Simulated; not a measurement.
Model: Si(111) 1x1 surface, 6 top atoms, 3 bilayers, bottom bilayer H-capped and fixed, every top atom capped by F; cell 11.5 x 6.6 Å; about 7 Å thick over the host's atoms, 18 atoms held. Calculation: PBE-D3(BJ) (plane waves to 420 eV, PAW). Sampling: 1x2x1 k points. Some slab states were started with spin and the others were run without it. Slab thickness, cell and mesh are as stated and are not converged limits. All energies are electronic energies at 0 K, without vibrations. Each state was relaxed from one prepared geometry.

One SiF3 a cell is brought to Si(111):F. Relaxed result near the molecule:

```csv
atom,x (Å),y (Å),z (Å)
F(15),1.886,3.380,11.120
F(30),3.850,-0.018,11.133
F(31),4.503,2.688,12.342
Si(d0),3.594,2.574,13.636
F(d1),2.994,3.993,13.968
F(d2),4.496,2.090,14.836
F(d3),2.439,1.533,13.396
```

Q: What has happened to the SiF3, what is the energy of this state against the free SiF3 and the slab before, and how much of it is dispersion?

A: The SiF3 has pulled F(31) off the surface and become SiF4, which leaves a surface Si without its F cap. The energy is -1.43 eV (negative: downhill), a reaction energy and not the strength of a bond to the surface; the D3 term gives -0.23 eV of it, the free SiF3 being spin-polarised. The new bond in the SiF4 is F(31)-Si(d0), 1.59 Å.
